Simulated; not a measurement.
Starting structure for a constructed model of the (111)A surface of zinc-blende ZnSe, Zn-terminated, 2x2 Zn adatom at T4 (bottom of the slab: 2 H on 4 bottom sites).

```xyz
35
Lattice="8.1098 0.0000 0.0000 -4.0549 7.0233 0.0000 0.0000 0.0000 30.5000" Properties=species:S:1:pos:R:3 pbc="T T T"
Se     0.0000     0.0000     9.8088
Se     4.0549     0.0000     9.8088
Se    -2.0275     3.5117     9.8088
Se     2.0275     3.5117     9.8088
Zn     2.0275     1.1706    10.6365
Zn     6.0824     1.1706    10.6365
Zn     0.0000     4.6822    10.6365
Zn     4.0549     4.6822    10.6365
Se     2.0275     1.1706    13.1196
Se     6.0824     1.1706    13.1196
Se     0.0000     4.6822    13.1196
Se     4.0549     4.6822    13.1196
Zn     0.0000     2.3411    13.9473
Zn     4.0549     2.3411    13.9473
Zn    -2.0275     5.8528    13.9473
Zn     2.0275     5.8528    13.9473
Se     0.0000     2.3411    16.4304
Se     4.0549     2.3411    16.4304
Se    -2.0275     5.8528    16.4304
Se     2.0275     5.8528    16.4304
Zn     0.0000     0.0000    17.2581
Zn     4.0549     0.0000    17.2581
Zn    -2.0275     3.5117    17.2581
Zn     2.0275     3.5117    17.2581
Se     0.0000     0.0000    19.7412
Se     4.0549     0.0000    19.7412
Se    -2.0275     3.5117    19.7412
Se     2.0275     3.5117    19.7412
Zn     2.0275     1.1706    20.5689
Zn     6.0824     1.1706    20.5689
Zn     0.0000     4.6822    20.5689
Zn     4.0549     4.6822    20.5689
H      0.0000     0.0000     8.2388
H      2.0275     3.5117     8.2388
Zn     4.0549     0.0000    22.2612
```

The numbers are results of PBE (plane waves to 420 eV, PAW), not measurements.

Slab: 35 atoms, 14.0 Å thick at the start with caps and adatoms; k 3x3x1, smearing 0.025 eV, dipole-corrected; 8 atoms held, the rest relaxed; start symmetry kept, larger cells not searched; no spin, no spin-orbit, no U. Held atoms (counted from 1): 9, 10, 11, 12, 13, 14, 15, 16.

Q: Which atoms move most when this structure relaxes, how far, and what energy is gained?

A: the energy falls by 2.64 eV. In PBE it is, or lies within 0.01 eV a 1x1 cell of, the lowest of the 3 structures of its composition computed so far; subsurface sites and larger cells were not tried. Moves over a fifth of the largest (Å, atoms counted from 1):

```json
[
 {"atom": "Zn35", "Δx": "1.02", "Δy": "-0.59", "Δz": "0.21"},
 {"atom": "Zn29", "Δx": "0.03", "Δy": "-0.02", "Δz": "-0.70"},
 {"atom": "Zn30", "Δx": "-0.17", "Δy": "0.07", "Δz": "0.55"},
 {"atom": "Zn31", "Δx": "-0.15", "Δy": "0.11", "Δz": "0.55"},
 {"atom": "Zn32", "Δx": "0.03", "Δy": "-0.02", "Δz": "-0.58"},
 {"atom": "H33", "Δx": "0.06", "Δy": "-0.03", "Δz": "0.33"},
 {"atom": "H34", "Δx": "0.05", "Δy": "-0.03", "Δz": "0.33"},
 {"atom": "Zn6", "Δx": "-0.22", "Δy": "0.13", "Δz": "-0.01"},
 {"atom": "Zn7", "Δx": "-0.23", "Δy": "0.13", "Δz": "-0.01"},
 {"atom": "Se1", "Δx": "-0.02", "Δy": "0.01", "Δz": "0.24"},
 {"atom": "Se4", "Δx": "-0.02", "Δy": "0.01", "Δz": "0.24"}
]
```

Path of the relaxation:

```tsv
step	E − E_final (eV)
1	2.638
3	1.123
5	1.025
7	0.915
8	0.620
10	0.136
12	0.007
14	0.000
```
